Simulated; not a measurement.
Here is the system:

```
CELL_PARAMETERS angstrom
      0.00000     2.60948     2.60948
      2.60948     0.00000     2.60948
      2.60948     2.60948     0.00000
ATOMIC_POSITIONS crystal
  Fe 0.00000 0.00000 0.00000
  Cl 0.25000 0.25000 0.25000
```

Spin-polarised, with starting moments of sign Fe+ Cl0.

Calculations: PBEsol (PAW; 420 eV plane waves; no spin-orbit coupling). k-mesh 15×15×15 (Γ-centred); smearing 0.05 eV (Fermi–Dirac).

Question: What is the computed largest site moment?

Answer: 2.71 μB.

Question: What is the computed band gap?

Answer: Zero.

Question: What is the computed space group?

Answer: F-43m (No. 216).

Stability against distortions was not tested. No Hubbard U is applied and the magnetic state is the run's own (FeCl ferromagnetic); other magnetic orders, which need larger cells, were not tried and can change the gap. The cell was made from CuCl by this change: Cu → Fe; the result is a hypothetical phase, not in the database extracts checked.
